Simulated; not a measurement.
Starting structure for OH on the 1x1 (0001) surface of hcp Co, ferromagnetic, one in a 2x2 cell, started at the site 'top Co'.

```
CELL_PARAMETERS angstrom
      4.98583     0.00000     0.00000
     -2.49292     4.31786     0.00000
      0.00000     0.00000    25.50000
ATOMIC_POSITIONS crystal
  Co 0.33333 0.16667 0.38286
  Co 0.33333 0.66667 0.38286
  Co 0.83333 0.16667 0.38286
  Co 0.83333 0.66667 0.38286
  Co 0.16667 0.33333 0.45946
  Co 0.16667 0.83333 0.45946
  Co 0.66667 0.33333 0.45946
  Co 0.66667 0.83333 0.45946
  Co 0.33333 0.16667 0.54054
  Co 0.33333 0.66667 0.54054
  Co 0.83333 0.16667 0.54054
  Co 0.83333 0.66667 0.54054
  Co 0.16667 0.33333 0.61714
  Co 0.16667 0.83333 0.61714
  Co 0.66667 0.33333 0.61714
  Co 0.66667 0.83333 0.61714
  O  0.16667 0.33333 0.69322
  H  0.27698 0.33333 0.72459
```

Calculation: PBE (plane waves to 420 eV, PAW).

Set-up: 18 atoms, 6.0 Å thick at the start under the adsorbate (thin: gaps and levels are the slab's own); mesh 7x7x1; 0.1 eV smearing; dipole correction on; 8 atoms held, the rest relaxed; symmetry of the start imposed; spin-polarised, no spin-orbit, no U, no dispersion correction. Held atoms (counted from 1): 1, 2, 3, 4, 5, 6, 7, 8.

Question: Which atoms move most when this structure relaxes, how far, and what energy is gained?

Answer: the energy falls by 0.88 eV. The run ends with a moment of 27.1 μB a cell. At the end it is bonded to 3 Co. In PBE it is, or lies within 0.03 eV of, the lowest of the starts that converged. Moves over a fifth of the largest (Å, atoms counted from 1):

```tsv
atom	Δx	Δy	Δz
H18	-0.55	1.44	-0.38
O17	0.00	1.44	-0.55
```

Path of the relaxation:

| step | E − E_final (eV) | largest force component (eV/Å) |
|---|---|---|
| 1 | 0.876 | 1.700 |
| 5 | 0.572 | 0.094 |
| 9 | 0.563 | 0.117 |
| 13 | 0.385 | 0.369 |
| 17 | 0.151 | 0.277 |
| 21 | 0.123 | 0.328 |
| 25 | 0.000 | 0.017 |
| 30 | 0.000 | 0.005 |
